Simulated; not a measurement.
A periodic model of amorphous Ta27N45:

```yaml
crystal:
  lattice:
    - [10.19651, -0.13245, 0.30398]
    - [-0.13245, 10.44053, 0.21706]
    - [0.30398, 0.21706, 9.71636]
  atoms:
    - { symbol: Ta, position: [0.49127, 0.54231, 0.74840] }
    - { symbol: Ta, position: [0.42148, 0.48633, 0.25069] }
    - { symbol: Ta, position: [0.89822, 0.87451, 0.59655] }
    - { symbol: Ta, position: [0.25254, 0.92060, 0.56899] }
    - { symbol: Ta, position: [0.99936, 0.12301, 0.81300] }
    - { symbol: Ta, position: [0.21328, 0.63945, 0.83889] }
    - { symbol: Ta, position: [0.54174, 0.74470, 0.97304] }
    - { symbol: Ta, position: [0.43414, 0.16130, 0.46826] }
    - { symbol: Ta, position: [0.15969, 0.62450, 0.18311] }
    - { symbol: Ta, position: [0.87432, 0.14455, 0.15739] }
    - { symbol: Ta, position: [0.67453, 0.28521, 0.89287] }
    - { symbol: Ta, position: [0.07231, 0.36463, 0.27590] }
    - { symbol: Ta, position: [0.82362, 0.64521, 0.79360] }
    - { symbol: Ta, position: [0.55204, 0.05025, 0.08724] }
    - { symbol: Ta, position: [0.98178, 0.42994, 0.93738] }
    - { symbol: Ta, position: [0.17770, 0.35621, 0.65299] }
    - { symbol: Ta, position: [0.95688, 0.52843, 0.53442] }
    - { symbol: Ta, position: [0.69083, 0.03704, 0.37935] }
    - { symbol: Ta, position: [0.60199, 0.40766, 0.49311] }
    - { symbol: Ta, position: [0.82402, 0.22221, 0.56301] }
    - { symbol: Ta, position: [0.69799, 0.54090, 0.11654] }
    - { symbol: Ta, position: [0.30791, 0.64083, 0.52730] }
    - { symbol: Ta, position: [0.79523, 0.89677, 0.99539] }
    - { symbol: Ta, position: [0.06393, 0.08774, 0.42049] }
    - { symbol: Ta, position: [0.16257, 0.00009, 0.07142] }
    - { symbol: Ta, position: [0.37088, 0.10378, 0.79846] }
    - { symbol: Ta, position: [0.35371, 0.86780, 0.24605] }
    - { symbol: N, position: [0.50182, 0.05588, 0.30907] }
    - { symbol: N, position: [0.97320, 0.50575, 0.73824] }
    - { symbol: N, position: [0.08581, 0.57877, 0.99954] }
    - { symbol: N, position: [0.63108, 0.19854, 0.51893] }
    - { symbol: N, position: [0.70663, 0.21529, 0.08097] }
    - { symbol: N, position: [0.78845, 0.46788, 0.94506] }
    - { symbol: N, position: [0.95953, 0.07090, 0.62797] }
    - { symbol: N, position: [0.74814, 0.71640, 0.05470] }
    - { symbol: N, position: [0.63436, 0.93728, 0.91399] }
    - { symbol: N, position: [0.33934, 0.03022, 0.11183] }
    - { symbol: N, position: [0.36880, 0.68845, 0.91026] }
    - { symbol: N, position: [0.74003, 0.91224, 0.50963] }
    - { symbol: N, position: [0.88646, 0.82241, 0.80901] }
    - { symbol: N, position: [0.95917, 0.32781, 0.12017] }
    - { symbol: N, position: [0.86306, 0.68018, 0.58622] }
    - { symbol: N, position: [0.41135, 0.01223, 0.63456] }
    - { symbol: N, position: [0.17284, 0.82127, 0.15375] }
    - { symbol: N, position: [0.24137, 0.42481, 0.19666] }
    - { symbol: N, position: [0.94572, 0.03426, 0.99419] }
    - { symbol: N, position: [0.08018, 0.29288, 0.82977] }
    - { symbol: N, position: [0.81272, 0.21243, 0.78020] }
    - { symbol: N, position: [0.50582, 0.93743, 0.89618] }
    - { symbol: N, position: [0.51970, 0.54284, 0.06759] }
    - { symbol: N, position: [0.50986, 0.83335, 0.15054] }
    - { symbol: N, position: [0.02240, 0.54816, 0.30773] }
    - { symbol: N, position: [0.73946, 0.97890, 0.18449] }
    - { symbol: N, position: [0.07883, 0.11221, 0.21344] }
    - { symbol: N, position: [0.32160, 0.24437, 0.66851] }
    - { symbol: N, position: [0.06027, 0.89882, 0.47628] }
    - { symbol: N, position: [0.63874, 0.49136, 0.30562] }
    - { symbol: N, position: [0.18911, 0.04233, 0.86056] }
    - { symbol: N, position: [0.21124, 0.75396, 0.67363] }
    - { symbol: N, position: [0.48914, 0.56804, 0.54919] }
    - { symbol: N, position: [0.06209, 0.29124, 0.47940] }
    - { symbol: N, position: [0.59296, 0.39740, 0.73267] }
    - { symbol: N, position: [0.24872, 0.09021, 0.44570] }
    - { symbol: N, position: [0.80650, 0.40584, 0.51138] }
    - { symbol: N, position: [0.51051, 0.17926, 0.91837] }
    - { symbol: N, position: [0.85968, 0.14836, 0.36538] }
    - { symbol: N, position: [0.32920, 0.64417, 0.29427] }
    - { symbol: N, position: [0.63097, 0.66934, 0.80067] }
    - { symbol: N, position: [0.43607, 0.34051, 0.39375] }
    - { symbol: N, position: [0.16234, 0.52248, 0.52306] }
    - { symbol: N, position: [0.35455, 0.82410, 0.44815] }
    - { symbol: N, position: [0.29088, 0.49860, 0.74649] }
```

Calculation: PBE, scalar-relativistic without spin-orbit coupling (plane waves to 420 eV, PAW). Neutral PBE cell, relaxed on the zone centre alone; sampling for pressure and energy: a 2×2×2 Γ-centred mesh; Fermi-Dirac width 0.02 eV; no spin polarisation.

A CHGNet melt-quench gave the starting glass, which DFT then relaxed. N atoms were pushed apart under 1.9 Å during the dynamics, to hinder bonds among them, yet the final cell holds at least one N-N bond. The hot cell started wider than the set density and was brought back towards it in steps. It is the lowest in DFT energy of 8 quenches. It is a model cell: composition and starting density were chosen by hand, and all elements were melted together. No dispersion term was used. Its density started from a set value of 8.87 and ended at 8.87 g/cm³. Cooling (nominally 590 K/ps over its main leg) ran many orders faster than in experiment, which tends to leave more defects and strain. A cell of this size samples the disorder only roughly. The volume was held where the preparation left it and the shape relaxed. Cycles of charging lowered its energy after that relaxation.

### Question
Give the pressure, the energy against reference phases and the spacing of the highest filled and lowest empty levels.

### Answer

```json
{
 "Pressure on a 2×2×2 Γ-centred mesh": "-2.50 GPa",
 "Largest single component of the forces and of the stress on that mesh (the relaxation ran on the zone centre alone)": "0.28 eV/Å and 3.4 GPa",
 "Energy relative to Ta3N5 (Cmcm) (lowest mix at this level among the phases computed, not always the ambient ones)": "27.7 kJ/mol-atom",
 "Gap on a 2×2×2 Γ-centred mesh (PBE)": "0.05 eV (little more than twice the smearing width)"
}
```

### Question
At PBE and the zone centre, how localised are the states just below and above the Fermi level (participation number: the atoms over which a state spreads)?

### Answer
The highest filled state is spread over 38.5 atoms' worth, largest on Ta20, with weights by element (charge in smoothed Voronoi cells) Ta 0.57, N 0.43. The lowest empty state is spread over 26.8 atoms' worth, largest on Ta17, with weights by element (charge in smoothed Voronoi cells) Ta 0.61, N 0.39.

At the zone centre alone these levels lie 0.47 eV apart. On the 2×2×2 mesh the spacing nearly closes, and the smearing leaves the levels nearest the Fermi energy partly filled. A nearly closed spacing in one fast-quenched cell at PBE doesn't show the material to be a metal.

Neighbours within Ta-Ta 3.12 Å, Ta-N 2.84 Å, N-N 1.70 Å count as bonded. Two cations that share two anions don't count as bonded, nor two that share one unless they lie closer than Ta-Ta 3.04 Å.

Ahead of the cycles of charging, a PBE run started with 1 μB on atoms that lack a bond or may hold spare charge lost its moments; other starts weren't tried.
